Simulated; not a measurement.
Base system: GaSb in the zinc blende structure (space group F-43m, No. 216).

```
CELL_PARAMETERS angstrom
      0.00000     3.10675     3.10675
      3.10675     0.00000     3.10675
      3.10675     3.10675     0.00000
ATOMIC_POSITIONS crystal
  Sb 0.75000 0.75000 0.75000
  Ga 0.00000 0.00000 0.00000
```

The other end (x = 1) is ZnSb in the zinc blende structure (space group F-43m, No. 216; a hypothetical phase, not in the database extracts checked): 28.65 Å³/atom, gap zero; this end may not be an ambient phase.

Level of theory: DFT with PBE, PAW potentials and a 420 eV plane-wave cutoff, spin-orbit coupling left out.

Perturbation: Zn replaces 50.0 % of the Ga, ordered in a cell of 4 atoms (starting symmetry R3m) and fully relaxed.

Tabulated Pauling electronegativity and covalent radius: Ga 1.81, 1.22 Å; Zn 1.65, 1.22 Å.

Starting cell:

```xyz
4
Lattice="-3.0835 3.0835 0.0000 -3.0835 0.0000 -3.0835 -6.1669 -3.0835 3.0835" Properties=species:S:1:pos:R:3 pbc="T T T"
Sb    -4.6252    -1.5417     1.5417
Sb    -4.6252     1.5417    -1.5417
Zn     0.0000     0.0000     0.0000
Ga    -6.1669     0.0000     0.0000
```

Q: How does this affect the mixing energy, deviation of the volume from the linear and mean first-shell distances?

A: The mixing energy amounts to -0.01 eV/atom (to 0.01 eV only: unlike meshes or grids) (against an end that may be hypothetical); the deviation of the volume from the linear (Vegard-type) interpolation comes out as -0.2 %; the mean first-shell distances is Ga–Sb 2.678 Å (end compound 2.691 Å), Zn–Sb 2.660 Å (end compound 2.650 Å).

Each cell is one ordered arrangement of few atoms, which overstates ordering effects compared with a random alloy. With Sb present, leaving out spin-orbit coupling can change the band edges. No phonon test of stability was made. The final runs are not spin-polarised. An odd electron count without spin: ZnGaSb2 and ZnSb. A zero or small gap of GaSb can be the functional's error rather than a property of the material.
